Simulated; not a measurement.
Base system: SiC (space group P6_3mc, No. 186; a = 3.094 Å, c = 10.129 Å). Axes: x lies along a and z along c of the hexagonal cell.

The values are results of PBE, no spin-orbit coupling, not measurements.

Now apply this change: tensile biaxial strain of 3.00 % in the plane normal to [001], as in epitaxy on a mismatched substrate; the out-of-plane cell vector and the atoms relax.

### Question
How does this affect the valley order and ratio −ε⊥/ε∥?

### Answer
The valley order (the lowest conduction-band minima on the path, energy above the VBM, named in the base's zone) amounts to M (0, 1/2, 0) 1.99 eV; H (-1/3, -1/3, 1/2) 3.28 eV; the ratio −ε⊥/ε∥ comes out as 0.18.

The levels and masses belong to the bands next to the band gap. Stability against distortions was not tested.
